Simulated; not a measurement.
## How far to go with the k-point mesh at a smearing width of 0.02 eV: Ru (Fm-3m, 1 atom in the cell)

```
Ru
1.0
    0.00000     1.90138     1.90138
    1.90138     0.00000     1.90138
    1.90138     1.90138     0.00000
Ru
1
Direct
  0.00000   0.00000   0.00000
```

Computed with PBE (plane waves, PAW).

Base settings: basis.ecutwfc = 420 eV; kpoints.mp_grid.grid = 15 15 15; hamiltonian.xc = pbe; hamiltonian.pseudopotentials = {kind: paw} (the program's default PAW files); scf.occupations.method = fermi_dirac; scf.occupations.width = 0.1 eV.

In this ladder: scf.occupations.width = 0.02 eV.

Only quantities that move along the ladder and can be compared are tabulated.

The count of work is k-points × plane waves × bands × iterations; it is no time. 

The starting cell comes from a database of computed structures (which also holds hypothetical and non-ambient phases and stackings), without a prior relaxation at this level. Its lattice was rescaled by up to half a per cent. Spin polarisation is off. The program's pressure includes its estimate of the finite-basis (Pulay) stress.

| kpoints.mp_grid.grid | free energy less the last step's (meV/atom) | pressure (GPa) | count of work / last |
|---|---|---|---|
| 5 5 5 | -91.11 | 0.08 | 0.0088 |
| 6 6 6 | 81.89 | 3.79 | 0.014 |
| 8 8 8 | -37.57 | 0.97 | 0.025 |
| 9 9 9 | -7.16 | 1.82 | 0.031 |
| 11 11 11 | -3.75 | 1.73 | 0.049 |
| 13 13 13 | 6.37 | 2.04 | 0.074 |
| 16 16 16 | 1.46 | 1.92 | 0.13 |
| 20 20 20 | 3.45 | 1.94 | 0.22 |
| 29 29 29 | -0.77 | 1.87 | 0.60 |
| 35 35 35 | 0.00 | 1.88 | 1.0 |

Coarsest kpoints.mp_grid.grid that holds the free energy within 2 meV/atom of the last step, with all finer ones: 29 29 29; the step before is off by 3.4 meV/atom.

Coarsest kpoints.mp_grid.grid that holds the pressure within 0.2 GPa of the last step, with all finer ones: 9 9 9, at 0.031 of the last step's count of work; the step before is off by 0.91 GPa.

Keys are those of the program.
